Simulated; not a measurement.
The parent structure is Si (space group C2/m, No. 12; a = 13.803 Å, b = 3.840 Å, c = 6.326 Å, α = γ = 90.00°, β = 96.76°; a cell from a computed database, its experimental status unchecked).

The values are results of PBEsol (PAW; 420 eV plane waves; no spin-orbit coupling), not measurements.

Before the change:

* **Gap between the host's bands**: 0.15 eV
* **Gap character**: indirect, Γ → M₂

Perturbation: 0.333 electrons added to each primitive cell (8 atoms, half the conventional cell given above), a density of 2.0×10^21 cm⁻³, with a uniform compensating background at fixed cell with the atoms relaxed, and a 300 K Fermi–Dirac width.

### Question
Predict the new gap between the host's bands, Fermi level from band edge and gap character.

### Answer
The gap between the host's bands falls by 0.039 eV to 0.12 eV; the Fermi level relative to the doped band's edge (positive inside the band; to 0.05 eV) amounts to +0.60 eV; the gap character remains indirect, Γ → M₂.

Charged cell with a jellium background: band edges are those of the host's band count, energies are not comparable with the neutral cell, and many-body gap narrowing is missing. Whether these cells are dynamically stable was not tested. This is not the structure that Si has at room temperature and ambient pressure. The zero or small gap of Si can change with the level of theory.
